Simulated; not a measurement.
**A computed series for cubic anti-perovskite Mn3GeN: magnetic orders**

Base system: Mn3GeN in the anti-perovskite structure (space group Pm-3m, No. 221; ferromagnetic; an idealised cubic cell of a known compound, which is tetragonal at room temperature).

```
CELL_PARAMETERS angstrom
      3.71617     0.00000     0.00000
      0.00000     3.71617     0.00000
      0.00000     0.00000     3.71617
ATOMIC_POSITIONS crystal
  Ge 0.00000 0.00000 0.00000
  N  0.50000 0.50000 0.50000
  Mn 0.00000 0.50000 0.50000
  Mn 0.50000 0.50000 0.00000
  Mn 0.50000 0.00000 0.50000
```

Each order is relaxed in cell and atoms; arrows give the starting signs on the magnetic atoms.

The values are results of PBEsol, spin-orbit coupling left out, not measurements.

Notes on the quantities. energy relative to the base: σ→0; to 0.01 eV only: unlike meshes or grids; space group: of the atoms, moments ignored.

```tsv
variant	shortest interatomic distance	energy relative to the base	largest site moment	space group
base	1.858 Å	0.00 eV/atom	0.65 μB	Pm-3m (No. 221)
non-magnetic	1.854 Å	+0.04 eV/atom	–	Pm-3m (No. 221)
↑↓↑↓↑↓ start, q = (0, 1/2, 1/2), 10 atoms	1.864 Å	0.00 eV/atom	…	Amm2 (No. 38)
↑↑↓↓↑↓ start, q = (0, 0, 1/2), 10 atoms	1.854 Å	+0.01 eV/atom	1.57 μB	Pmmm (No. 47)
↑↑↑↓↓↓ start, q = (1/2, 1/2, 1/2), 10 atoms	…	0.00 eV/atom	…	P4/mmm (No. 123)
```

**Question.** What belongs in the blanks?

**Answer.** 
- ↑↓↑↓↑↓ start, q = (0, 1/2, 1/2), 10 atoms, largest site moment: 1.02 μB
- ↑↑↑↓↓↓ start, q = (1/2, 1/2, 1/2), 10 atoms, shortest interatomic distance: 1.852 Å
- ↑↑↑↓↓↓ start, q = (1/2, 1/2, 1/2), 10 atoms, largest site moment: 1.16 μB

Only collinear orders were run; the non-collinear orders common in manganese nitride anti-perovskites were not tried. Whether these cells are dynamically stable was not tested. Spin-polarised in the final run: base, ↑↓↑↓↑↓ start, q = (0, 1/2, 1/2), 10 atoms, ↑↑↓↓↑↓ start, q = (0, 0, 1/2), 10 atoms and ↑↑↑↓↓↓ start, q = (1/2, 1/2, 1/2), 10 atoms; the other runs are not. Mn3GeN is magnetic at this level: the non-magnetic cell lies above all the magnetic ones.
